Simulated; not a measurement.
The parent structure is NiGe (space group Pnma, No. 62; a = 5.408 Å, b = 3.473 Å, c = 5.847 Å; non-magnetic). Axes: x, y, z lie along a, b, c of the conventional cell.

Structures relaxed with PBE (PAW; 420 eV plane waves; no spin-orbit coupling), earlier PAW set.

Base:

Simulated powder pattern, Cu Kα1, λ = 1.54056 Å (kinematic, ideal powder, no thermal factors, no anomalous dispersion; the 8 strongest lines at most, above 2 %, up to 2θ = 90°):

| 2θ (°) | I/Imax (%) | hkl |
|---|---|---|
| 34.27 | 97 | (111) |
| 34.86 | 54 | (102) |
| 43.76 | 66 | (112) |
| 45.20 | 100 | (211) |
| 45.67 | 32 | (202) |
| 52.66 | 39 | (020) |
| 53.12 | 26 | (301) |
| 53.90 | 40 | (013) |

After one change:

Simulated powder pattern, Cu Kα1, λ = 1.54056 Å (kinematic, ideal powder, no thermal factors, no anomalous dispersion; the 8 strongest lines at most, above 2 %, up to 2θ = 90°):

```
2θ (°)  I/Imax (%)
------  ----------
34.38           54
34.69          100
43.70           63
45.69           37
45.93           96
53.16           45
53.81           37
54.08           25
```

Task: Name the change that was made.
A. uniaxial stress, 5 GPa tension along x
B. strain tensor (xx, yy, zz, yz, xz, xy) = (+3.51, −1.13, −0.35, +2.04, −0.02, +0.32) %
C. uniaxial strain ε_zz = −1.02 %
D. biaxial strain −1.99 %, plane normal [001], relaxed out of plane

Result: D, biaxial strain −1.99 %, plane normal [001], relaxed out of plane. Its volume per atom is 13.50 Å³ against 13.73 Å³, and its space group is Pnma (No. 62).

Beyond what the load breaks, stability against distortions was not tested. Seeded moments were not kept for the base. All final runs are without spin polarisation.
